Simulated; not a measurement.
Carrier properties of BaO2 (I4/mmm)

Consider the following.

```
BaO2
1.0
   -1.88676     1.88676     3.37713
    1.88676    -1.88676     3.37713
    1.88676     1.88676    -3.37713
Ba O
1 2
Direct
  0.00000   0.00000   0.00000
  0.39124   0.39124   0.00000
  0.60876   0.60876   0.00000
```

Computed with PBEsol, rigid bands (plane waves, PAW, scalar-relativistic). Geometry: cell and atoms relaxed with PBEsol.

```yaml
band_gap: 2.07 eV
electron conductivity mass (300 K, dilute): 0.43 (x), 0.43 (y), 1.56 (z) mₑ
hole conductivity mass (300 K, dilute): 5.4 (x), 5.4 (y), 1.37 (z) mₑ
effective density of states N_c (300 K): 1.4e19 cm⁻³
effective density of states N_v (300 K): 3.5e20 cm⁻³
density_of_states_mass_electrons: 0.68 mₑ
density_of_states_mass_holes: 5.8 mₑ
Seebeck coefficient, n-type 1e19 cm⁻³, 300 K: -246 μV/K
best n-type power factor at 300 K for τ = 10 fs (best axis; densities from 1e16 to 1e21 cm⁻³ tried, whether or not they can be reached): 5.1 μW/(cm·K²) at 3e19 cm⁻³
Seebeck coefficient, p-type 1e19 cm⁻³, 300 K: 530 μV/K
```

Rigid bands; masses and Seebeck coefficients take one relaxation time τ for all states and one kind of carrier; polarons and phonon drag are left out. Spin-orbit coupling is left out; where it splits the top of the valence band, N_v and the p-type Seebeck coefficient come out somewhat high without it.

Formula and space group known from diffraction (Crystallography Open Database), not checked to be the room-temperature form: BaO2 (I4/mmm).
